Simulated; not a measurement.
Input:

Host crystal: monolayer 1H MoS2, with a band gap (PBE, scalar-relativistic without spin-orbit coupling).

End structure of HF on monolayer 1H MoS2, one in a 3x3 cell, started at the site 'top S':

```yaml
crystal:
  lattice:
    - [9.55396, 0.00000, 0.00000]
    - [-4.77698, 8.27397, 0.00000]
    - [0.00000, 0.00000, 22.50000]
  atoms:
    - { symbol: Mo, position: [0.11078, 0.22271, 0.50002] }
    - { symbol: Mo, position: [0.11123, 0.55567, 0.50009] }
    - { symbol: Mo, position: [0.11078, 0.88817, 0.50003] }
    - { symbol: Mo, position: [0.44533, 0.22272, 0.50003] }
    - { symbol: Mo, position: [0.44444, 0.55556, 0.50000] }
    - { symbol: Mo, position: [0.44447, 0.88903, 0.50005] }
    - { symbol: Mo, position: [0.77782, 0.22225, 0.50009] }
    - { symbol: Mo, position: [0.77781, 0.55568, 0.50009] }
    - { symbol: Mo, position: [0.77793, 0.88902, 0.50005] }
    - { symbol: S, position: [0.22232, 0.11121, 0.56862] }
    - { symbol: S, position: [0.22233, 0.44470, 0.56932] }
    - { symbol: S, position: [0.22231, 0.77771, 0.56934] }
    - { symbol: S, position: [0.55578, 0.11119, 0.56934] }
    - { symbol: S, position: [0.55574, 0.44473, 0.56931] }
    - { symbol: S, position: [0.55560, 0.77783, 0.56926] }
    - { symbol: S, position: [0.88881, 0.11118, 0.56934] }
    - { symbol: S, position: [0.88896, 0.44454, 0.56934] }
    - { symbol: S, position: [0.88879, 0.77772, 0.56934] }
    - { symbol: S, position: [0.22230, 0.11119, 0.43102] }
    - { symbol: S, position: [0.22220, 0.44465, 0.43077] }
    - { symbol: S, position: [0.22225, 0.77770, 0.43079] }
    - { symbol: S, position: [0.55581, 0.11125, 0.43079] }
    - { symbol: S, position: [0.55581, 0.44466, 0.43078] }
    - { symbol: S, position: [0.55564, 0.77791, 0.43084] }
    - { symbol: S, position: [0.88882, 0.11123, 0.43079] }
    - { symbol: S, position: [0.88895, 0.44453, 0.43088] }
    - { symbol: S, position: [0.88883, 0.77770, 0.43079] }
    - { symbol: F, position: [0.21635, 0.11184, 0.70915] }
    - { symbol: H, position: [0.21924, 0.11153, 0.66725] }
```

Set-up: 29 atoms; mesh 2x2x1; 0.01 eV smearing; dipole correction on; 1 atoms held, the rest relaxed; no symmetry held; no spin, no spin-orbit, no U. At the end no host atom lies within bonding distance. In D3-corrected PBE it is, or lies within 0.03 eV of, the lowest of the starts that converged.

A negative adsorption energy means that the adsorbate is more stable on the surface than in its reference.

Q: What adsorption energy against HF(g) does the program with PBE with D3(BJ) dispersion give?

A: -0.17 eV

Q: What is the computed change of the step from the bottom to the top vacuum level, against the clean slab (PBE with D3(BJ) dispersion)?

A: 0.95 eV
